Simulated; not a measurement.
Periodic model of rutile SnO2(110) with three F and three H, 3 trilayers (cell 6.8 x 9.7 Å; k mesh 2x2x1). Geometries come from PBE-D3(BJ) (plane waves to 420 eV, PAW). The slab states were run without spin polarisation. No spin-orbit coupling. Saddle heights at 0 K without zero-point terms (NEB or saddle search) between ends relaxed from single starting guesses; cell and mesh not converged. The program's default check of the saddle order raised no doubt, which doesn't prove first order.

The reaction: SiH4 swaps its H for the surface F.

The other functionals are single points on the PBE-D3(BJ) start, top and end, without a dispersion term unless named (r2SCAN at 500 eV).

```tsv
functional	barrier (eV)	reaction energy (eV)
PBE-D3(BJ)	0.87	-0.42
PBE	0.98	-0.47
RPBE	___	___
PBEsol	0.77	-0.51
LDA	0.56	-0.56
r2SCAN	0.98	-0.47
PBE-D3(BJ), denser k mesh	0.86	-0.43
PBE, unshifted mesh	0.97	-0.47
HSE06, unshifted mesh	___	-0.62
```

Task: What belongs in the gaps?

Result: 
- RPBE, barrier (eV): 1.19
- RPBE, reaction energy (eV): -0.44
- HSE06, unshifted mesh, barrier (eV): 1.03
